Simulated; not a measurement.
Base system: HfC in the rock salt structure (space group Fm-3m, No. 225; a = 4.651 Å; relaxed with 0.1 eV smearing). Axes: x, y, z lie along the cube axes.

Computed with an electronic-structure code, PBE, PAW, cutoff 420 eV, no spin-orbit coupling.

The change: biaxial strain −2.50 %, plane normal [111], relaxed out of plane (Cartesian); in-plane vectors clamped, the third vector and the atoms free.

Question: What happens to the energy relative to the base?

Answer: The energy increases by 27 meV/atom.

Question: Estimate the effect on the in-plane stress.

Answer: The mean in-plane stress (compression positive) is +14.2 GPa.

Whether these cells are dynamically stable was not tested. The final runs are not spin-polarised.
